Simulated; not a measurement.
Consider CdTe in the zinc blende structure (space group F-43m, No. 216; a = 6.489 Å).

The change: a negative pressure, −1 GPa.

Levels (PAW): PBEsol (420 eV, spin-orbit coupling left out); r2SCAN (500 eV, spin-orbit coupling left out); HSE06 (420 eV, no spin-orbit coupling).

One geometry, relaxed with PBEsol, under each level:

Notes on the quantities. hole mass: degenerate bands, along [100].

```tsv
level	band gap	lowest conduction level above the VBM at special points	electron mass	hole mass	pressure
PBEsol	0.57 eV	Γ 0.57 eV; L 1.71 eV; X 2.57 eV; U 2.84 eV	0.050 mₑ (at Γ)	0.051, 0.53, 0.53 mₑ (at Γ)	-10.0 kbar
r2SCAN	1.18 eV	Γ 1.18 eV; L 2.21 eV; X 2.96 eV; U 3.25 eV	0.091 mₑ (at Γ)	0.093, 0.54, 0.54 mₑ (at Γ)	2.4 kbar
HSE06	1.53 eV	Γ 1.53 eV; L 2.61 eV; X 3.34 eV	–	–	–
```

Single points use the geometry relaxed with PBEsol. Their cutoffs differ, which shifts pressures a little. Spin-orbit coupling, missing from the scalar runs, can matter with Te. Load acts through the strain it causes; cell and atoms are relaxed under it. Effective masses come from finite differences of ±0.01 Å⁻¹. No phonon test of stability was made.
